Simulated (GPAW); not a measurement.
A self-consistent single point of the (001) slab of Au (cut from a parent of space group no. 225; 4 atoms in the cell) with GPAW.

Method: PBEsol, GPAW PAW datasets PBEsol (made by gpaw-setup) (plane waves; GPAW).

```yaml
crystal:
  lattice:
    - [2.87634, 0.00000, 0.00000]
    - [-2.87634, 2.87634, 0.00000]
    - [0.00000, 0.00000, 20.10160]
  atoms:
    - { symbol: Au, position: [0.00000, 0.00000, 0.44941] }
    - { symbol: Au, position: [0.00000, 0.50000, 0.34823] }
    - { symbol: Au, position: [0.00000, 0.00000, 0.65177] }
    - { symbol: Au, position: [0.00000, 0.50000, 0.55059] }
```

Reference input (self-consistent single point, DFT PBEsol, plane waves, GPAW PAW datasets PBEsol (made by gpaw-setup)): mode = pw; ecut = 600 eV; xc = PBEsol; kpts = 7 7 1; mesh shift (steps) = 0 0 0; occupations.name = fermi-dirac; occupations.width = 0.1 eV; nbands = -10; convergence.forces = 0.001 eV/Å; symmetry.symmorphic = false; symmetry.tolerance = 0.0005; maxiter = 150. This run's input differs from it in these lines:

```diff
@@ -14,3 +14,3 @@
 
-calc = GPAW(mode=PW(600),
+calc = GPAW(mode=PW(1200),
             xc='PBEsol',
```

Output, abridged:

```
     iter     time        total  log10-change:
                         energy   eigst   dens  force
iter:   1 --:--:--   -15.404185
iter:   2 --:--:--   -15.158409   -1.73  -1.33
iter:   3 --:--:--   -14.381683   -1.54  -1.36
iter:   4 --:--:--   -14.254446   -2.16  -1.66
iter:   5 --:--:--   -14.249746   -2.27  -1.88
iter:   6 --:--:--   -14.239192c  -3.02  -2.13
iter:   7 --:--:--   -14.227445   -2.84  -2.35
iter:   8 --:--:--   -14.225310c  -4.05  -2.62
iter:   9 --:--:--   -14.221839c  -3.37  -2.67
iter:  10 --:--:--   -14.221778c  -4.96  -3.21
iter:  11 --:--:--   -14.221761c  -5.76  -3.28
iter:  12 --:--:--   -14.221719c  -5.18  -3.33
iter:  13 --:--:--   -14.221707c  -5.81  -3.55
iter:  14 --:--:--   -14.221715c  -5.71  -3.83
iter:  15 --:--:--   -14.221704c  -6.99  -3.85
iter:  16 --:--:--   -14.221693c  -6.52  -3.92
iter:  17 --:--:--   -14.221695c  -7.32  -4.18c
iter:  18 --:--:--   -14.221689c  -6.86  -4.33c
iter:  19 --:--:--   -14.221689c  -8.15c -4.61c
iter:  20 --:--:--   -14.221690c  -8.14c -4.63c -3.07c
Converged after 20 iterations.

Dipole moment: (-0.000000, 0.000000, -0.000597) |e|*Ang

Energy contributions relative to reference atoms: (reference = -2065822.622890)

Kinetic:        -43.605594
Potential:      +36.209282
External:        +0.000000
XC:              -7.485213
Entropy (-ST):   -0.052142
Local:           +0.685906
SIC:             +0.000000
--------------------------
Free energy:    -14.247761
Extrapolated:   -14.221690

Showing only first 2 kpts
 Kpt  Band  Eigenvalues  Occupancy
  0    20     -0.84653    2.00000
  0    21     -0.74466    2.00000
  0    22     -0.74466    2.00000
  0    23      0.48417    1.75884

  1    20     -1.18478    2.00000
  1    21     -0.78390    2.00000
  1    22     -0.31013    1.99990
  1    23      1.88209    0.00001

Fermi level: 0.68287

No gap
No difference between direct/indirect transitions
Energy (eV): -14.22169

Forces in eV/Ang:
  0 Au    0.00000    0.00000   -0.14608
  1 Au   -0.00000    0.00000   -0.02050
  2 Au    0.00000   -0.00000    0.02050
  3 Au    0.00000   -0.00000    0.14608

Stress tensor:
     0.005590     0.000000     0.000000
     0.000000     0.005590     0.000000
     0.000000     0.000000    -0.002606
Stress (GPa, Voigt): [ 0.8956  0.8956 -0.4176  0.      0.      0.    ]
```

The run converged in 20 iterations. GPAW prints stress with tension positive. Against the reference run the free energy goes down by 21.8 meV/atom and the largest force hardly changes (0.149 to 0.146 eV/Å). The full log also holds: “site-packages/gpaw/utilities/gpts.py:44: UserWarning: Initial realspace grid (24,36,162) inconsistent with symmetries.”. The full log also holds: “site-packages/gpaw/utilities/gpts.py:71: UserWarning: Using symmetrized grid: (36,36,162).”.

The starting cell has typed, rounded lattice constants, without a prior relaxation at this level. The slab is cut from that crystal, and its faces are unrelaxed. Its lattice was rescaled by up to half a per cent.

Cost on one core of a shared machine: roughly 9 min.
